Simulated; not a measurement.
The cell was built as one mirror twin on (110) of orthorhombic (Cmmm) AlNi and relaxed with its in-plane lattice held fixed; no search for the lowest boundary was made. Almost no boundary is left: the cell is nearly a single crystal of strained CsCl-type AlNi, with lead atoms moved by about 0.02 Å onto an exact repeat, so the result does not stand for a real grain boundary.

Input file:

Input:
```yaml
crystal:
  lattice:
    - [2.75199736, 0.0, 0.0]
    - [0.0, 3.09943, 0.0]
    - [0.0, 0.0, 39.812159336]
  atoms:
    - { symbol: Al, position: [0.0251020323, 0.0, 0.0259558945] }
    - { symbol: Ni, position: [0.5251762182, 0.5, 0.0616702008] }
    - { symbol: Al, position: [0.0252445125, 0.0, 0.0973844714] }
    - { symbol: Ni, position: [0.5253502766, 0.5, 0.1330988895] }
    - { symbol: Al, position: [0.0184263109, 0.0, 0.1688130987] }
    - { symbol: Ni, position: [0.5186218233, 0.5, 0.2045273791] }
    - { symbol: Al, position: [0.0258750402, 0.0, 0.240241614] }
    - { symbol: Ni, position: [0.5260705526, 0.5, 0.2759558945] }
    - { symbol: Al, position: [0.0333237695, 0.0, 0.3116701293] }
    - { symbol: Ni, position: [0.5335192819, 0.5, 0.3473844097] }
    - { symbol: Al, position: [0.0266570899, 0.0, 0.3830987359] }
    - { symbol: Ni, position: [0.5267908286, 0.5, 0.4188128995] }
    - { symbol: Al, position: [0.0268965927, 0.0, 0.4545273175] }
    - { symbol: Ni, position: [0.526964887, 0.5, 0.4902415881] }
    - { symbol: Al, position: [0.0270390728, 0.0, 0.5259558945] }
    - { symbol: Ni, position: [0.526964887, 0.5, 0.5616702008] }
    - { symbol: Al, position: [0.0268965927, 0.0, 0.5973844714] }
    - { symbol: Ni, position: [0.5267908286, 0.5, 0.6330988895] }
    - { symbol: Al, position: [0.0266570899, 0.0, 0.6688130531] }
    - { symbol: Ni, position: [0.5335192819, 0.5, 0.7045273791] }
    - { symbol: Al, position: [0.0333237695, 0.0, 0.7402416596] }
    - { symbol: Ni, position: [0.5260705526, 0.5, 0.7759558945] }
    - { symbol: Al, position: [0.0258750402, 0.0, 0.811670175] }
    - { symbol: Ni, position: [0.5186218233, 0.5, 0.8473844097] }
    - { symbol: Al, position: [0.0184263109, 0.0, 0.8830986902] }
    - { symbol: Ni, position: [0.5253502766, 0.5, 0.9188128995] }
    - { symbol: Al, position: [0.0252445125, 0.0, 0.9545273175] }
    - { symbol: Ni, position: [0.5251762182, 0.5, 0.9902415881] }
kpoints:
  mp_grid: { grid: [18, 16, 1] }
hamiltonian:
  xc: pbe
  pseudopotentials: { kind: paw }
scf:
  occupations: { method: fermi_dirac, width: 0.05 }
output:
  forces: true
  stress: true
  transmission:
    leads:
      - [6, 8]
      - [22, 24]
    e_range: [-0.2, 0.201]
    de: 0.05
    kmesh: [34, 30]
```

All values below come from PBE (plane waves, PAW).

**Question.** What does the run print in its summary of this result?

**Answer.** 
```
--- Transmission ---
  basis      : 75 plane waves across, 37 finite elements along
  points     : 288, standing for a mesh of 34 x 30
  energies   : 9 from -0.200000 to 0.200000 eV about the Fermi level, 0.050000 eV apart; the leads are filled to 0.000000 eV, and channels, transmission and decay are at 0.000000 eV
  crystal 0  : Al1Ni1, at the sites [6, 8], period 2.8437 Å, over 8.53 Å; its Hamiltonian steps by up to 0.1 meV
    offset         : up to 0.0000 Å between an atom of the period and one for which it stands
    channels       : 1.055882e0 a spin
    conductance    : none, the energies end too early or step too widely for 300 K: set another output.transmission.e_range or a lower de, or, where they end at an eighth of basis.ecutwfc, a higher one
    slowest decay  : 0.0333 /Å at (0.0294, 0.3000)
  crystal 1  : Ni1Al1, at the sites [22, 24], period 2.8437 Å, over 8.53 Å; its Hamiltonian steps by up to 0.1 meV
    offset         : up to 0.0000 Å between an atom of the period and one for which it stands
    channels       : 1.055882e0 a spin
    conductance    : none, the energies end too early or step too widely for 300 K: set another output.transmission.e_range or a lower de, or, where they end at an eighth of basis.ecutwfc, a higher one
    slowest decay  : 0.0333 /Å at (0.0294, 0.3000)
  junction   : crystal 0 to crystal 1, 11.69 to 30.19 Å
    transmission   : 1.051546e0 a spin
    conductance    : none, the energies end too early or step too widely for 300 K: set another output.transmission.e_range or a lower de, or, where they end at an eighth of basis.ecutwfc, a higher one
```
